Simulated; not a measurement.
Reference: BAs (F-43m), PBE with spin-orbit coupling, rigid bands (plane waves, PAW); axes and stresses refer to this cell.

```
AsB
1.0
    0.00000     2.38394     2.38394
    2.38394     0.00000     2.38394
    2.38394     2.38394     0.00000
B As
1 1
Cartesian
  0.00000   0.00000   0.00000
  1.19197   1.19197   1.19197
```

The Seebeck coefficient, n-type 1e19 cm⁻³ is -324 μV/K and the band gap is 1.12 eV. The hole conductivity mass is 0.35 mₑ.

After one change the values are Seebeck coefficient, n-type 1e19 cm⁻³ -234 μV/K; band gap 0.70 eV; hole conductivity mass 0.28 mₑ. Name the change that produced these shifts.
A. hydrostatic pressure of -9.6 GPa (compression positive)
B. biaxial stress in (001) of -6.4 GPa (compression positive)
C. biaxial stress in (110) of -6.4 GPa (compression positive)
D. hydrostatic pressure of 3.2 GPa (compression positive)

B, biaxial stress in (001) of -6.4 GPa (compression positive)

Masses are for dilute carriers at 300 K, harmonic means over directions unless an axis is named. Seebeck coefficients are for the stated density at 300 K, with one relaxation time for all states and whether or not that doping can be reached. Stresses and pressures are the targets of the relaxation.  The structure type is held under load, also where the real crystal would transform.
